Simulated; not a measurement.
A periodic model of amorphous Hf₁₈O₃₆Cu₂: The frame is taken from the quench, at a set temperature of 300 K (mean kinetic temperature of the stretch 316 K), run with the CHGNet potential and a short-range wall. O atoms were pushed apart under 1.9 Å during the dynamics, to hinder bonds among them. The volume is set by the preparation, not predicted. It is a model cell: composition and starting density were chosen by hand, and all elements were melted together. The stretch lasted under a few ps.

```yaml
crystal:
  lattice:
    - [8.96718, 0.00000, 0.00000]
    - [0.00000, 8.96718, 0.00000]
    - [0.00000, 0.00000, 8.96718]
  atoms:
    - { symbol: Hf, position: [0.90340, 0.21042, 0.90047] }
    - { symbol: Hf, position: [0.66450, 0.59773, 0.57657] }
    - { symbol: Hf, position: [0.26515, 0.01160, 0.40790] }
    - { symbol: Hf, position: [0.20157, 0.74257, 0.09496] }
    - { symbol: Hf, position: [0.84728, 0.62621, 0.95602] }
    - { symbol: Hf, position: [0.14833, 0.37402, 0.14718] }
    - { symbol: Hf, position: [0.00600, 0.85626, 0.65486] }
    - { symbol: Hf, position: [0.56310, 0.30727, 0.77408] }
    - { symbol: Hf, position: [0.90013, 0.94345, 0.21988] }
    - { symbol: Hf, position: [0.95938, 0.27324, 0.53161] }
    - { symbol: Hf, position: [0.23275, 0.11489, 0.81643] }
    - { symbol: Hf, position: [0.53025, 0.13744, 0.21478] }
    - { symbol: Hf, position: [0.18879, 0.51140, 0.75192] }
    - { symbol: Hf, position: [0.68401, 0.98281, 0.53278] }
    - { symbol: Hf, position: [0.56642, 0.74720, 0.19873] }
    - { symbol: Hf, position: [0.49427, 0.86603, 0.87077] }
    - { symbol: Hf, position: [0.78028, 0.38483, 0.24165] }
    - { symbol: Hf, position: [0.29415, 0.64314, 0.45621] }
    - { symbol: O, position: [0.97985, 0.75666, 0.10878] }
    - { symbol: O, position: [0.57573, 0.83160, 0.66296] }
    - { symbol: O, position: [0.51988, 0.96157, 0.08938] }
    - { symbol: O, position: [0.21334, 0.56555, 0.25645] }
    - { symbol: O, position: [0.74078, 0.17106, 0.71733] }
    - { symbol: O, position: [0.45907, 0.09458, 0.81306] }
    - { symbol: O, position: [0.13057, 0.49317, 0.52723] }
    - { symbol: O, position: [0.00531, 0.67773, 0.78509] }
    - { symbol: O, position: [0.25628, 0.88761, 0.92032] }
    - { symbol: O, position: [0.14734, 0.52914, 0.98466] }
    - { symbol: O, position: [0.51837, 0.40924, 0.58339] }
    - { symbol: O, position: [0.70068, 0.51699, 0.79732] }
    - { symbol: O, position: [0.18486, 0.13821, 0.58426] }
    - { symbol: O, position: [0.91843, 0.03723, 0.49579] }
    - { symbol: O, position: [0.17593, 0.82859, 0.52925] }
    - { symbol: O, position: [0.80989, 0.44678, 0.48494] }
    - { symbol: O, position: [0.42778, 0.68662, 0.01524] }
    - { symbol: O, position: [0.35094, 0.64980, 0.68397] }
    - { symbol: O, position: [0.70858, 0.18078, 0.34856] }
    - { symbol: O, position: [0.11159, 0.97855, 0.24588] }
    - { symbol: O, position: [0.33058, 0.34275, 0.80216] }
    - { symbol: O, position: [0.00551, 0.03268, 0.79135] }
    - { symbol: O, position: [0.61587, 0.29755, 0.07807] }
    - { symbol: O, position: [0.90993, 0.40346, 0.04082] }
    - { symbol: O, position: [0.73913, 0.59484, 0.18178] }
    - { symbol: O, position: [0.52417, 0.65075, 0.40048] }
    - { symbol: O, position: [0.69630, 0.78474, 0.96278] }
    - { symbol: O, position: [0.70535, 0.88712, 0.32163] }
    - { symbol: O, position: [0.83537, 0.09111, 0.07613] }
    - { symbol: O, position: [0.33530, 0.82021, 0.27362] }
    - { symbol: O, position: [0.81834, 0.77507, 0.56530] }
    - { symbol: O, position: [0.12290, 0.21711, 0.98166] }
    - { symbol: O, position: [0.99315, 0.31047, 0.30230] }
    - { symbol: O, position: [0.31506, 0.21663, 0.26778] }
    - { symbol: O, position: [0.48123, 0.03373, 0.43765] }
    - { symbol: O, position: [0.00299, 0.35526, 0.73906] }
    - { symbol: Cu, position: [0.40167, 0.33746, 0.42236] }
    - { symbol: Cu, position: [0.49865, 0.48737, 0.03713] }
```

Calculation: PBE, scalar-relativistic without spin-orbit coupling (plane waves to 420 eV, PAW). Sampling: the zone centre alone; Fermi-Dirac width 0.02 eV; no spin polarisation.

Q: What static pressure (without the ions' kinetic part) does the frame have on this sampling and cutoff?

A: 0.88 GPa

Q: Which atoms bear the largest forces, and how large is the r.m.s. force component?

A: O33 (1.92 eV/Å along [0.73, 0.05, -0.68]), Hf7 (1.92 eV/Å along [-0.93, 0.35, 0.09]), Hf3 (1.87 eV/Å along [-0.92, 0.34, -0.18]), O27 (1.77 eV/Å along [0.17, 0.76, -0.63]), O28 (1.75 eV/Å along [0.49, 0.86, -0.14]), O19 (1.51 eV/Å along [-0.92, 0.28, -0.28]), O25 (1.35 eV/Å along [0.89, 0.07, 0.46]), Hf17 (1.31 eV/Å along [0.11, -0.97, 0.22]). The r.m.s. component is 0.56 eV/Å.
